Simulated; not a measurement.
BaSnO3, response to strain

The parent structure is BaSnO$_{3}$ in the cubic perovskite structure (space group Pm-3m, No. 221; a = 4.1216 Å). Axes: x, y, z lie along the cube axes.

Strains are applied to the cell and any free atomic positions relax; under biaxial strain the out-of-plane vector relaxes too.

Levels (PAW, earlier PAW set): PBEsol (420 eV, no spin-orbit coupling); r2SCAN (500 eV, without spin-orbit coupling); HSE06 (420 eV, no spin-orbit coupling); PBEsol+SOC (420 eV, with spin-orbit coupling).

Band gaps by level, all at the geometries relaxed with PBEsol:

```tsv
case	PBEsol	r2SCAN	HSE06	PBEsol+SOC
base	0.86 eV	1.68 eV	2.61 eV	0.86 eV
biaxial strain +2.77 %, plane normal [111], relaxed out of plane	0.32 eV	1.10 eV	–	–
uniaxial strain ε_xx = −0.64 %	0.94 eV	1.76 eV	2.70 eV	0.94 eV
tensor shear ε_xz = −3.30 %	0.72 eV	1.52 eV	2.44 eV	0.72 eV
```

Single points use the geometry relaxed with PBEsol. HSE06 was sampled on its mesh, a few special points and the semilocal edge points, so its gap is an upper bound. Differences between runs with and without spin-orbit coupling are approximate. Whether these cells are dynamically stable was not tested.
